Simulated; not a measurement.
cubic perovskite KNbO3, (001) cell, strained to BaHfO3 (KNbO3 held in this type, which need not be the stable form; untilted and non-polar, as the cell's symmetry holds it, where a distortion can lie lower; held in plane at the lattice of BaHfO3): strain +4.47 and +4.47 % in plane, -1.52 % along the normal after relaxing.

```xyz
5
Lattice="4.2063 0.0000 0.0000 0.0000 4.2063 0.0000 0.0000 0.0000 3.9651" Properties=species:S:1:pos:R:3 pbc="T T T"
K      0.0000     0.0000     0.0000
O      2.1032     2.1032     0.0000
Nb     2.1032     2.1032     1.9826
O      2.1032     0.0000     1.9826
O      0.0000     2.1032     1.9826
```

Methods: PBE (plane waves to 420 eV, PAW); HSE06 (plane waves to 420 eV, PAW). Geometries and values that name no level are of the first. Spin–orbit coupling is left out; the runs are not spin-polarised; PBE gaps are too small against experiment. Its k-point mesh 7×7×8, Fermi–Dirac width 0.01 eV. HSE06 ran on meshes of its own (5×5×5); its edges and gaps are taken over the mesh and over extra points off it, mostly where PBE has its edges.

All levels ran on one geometry.

| level | mesh | gap (eV) | valence edge over the mean potential (eV) | conduction edge (eV) |
|---|---|---|---|---|
| PBE | 7×7×8 | 1.29 | 3.39 | 4.68 |
| HSE06 | 5×5×5 | 2.44 | 2.38 | 4.82 |
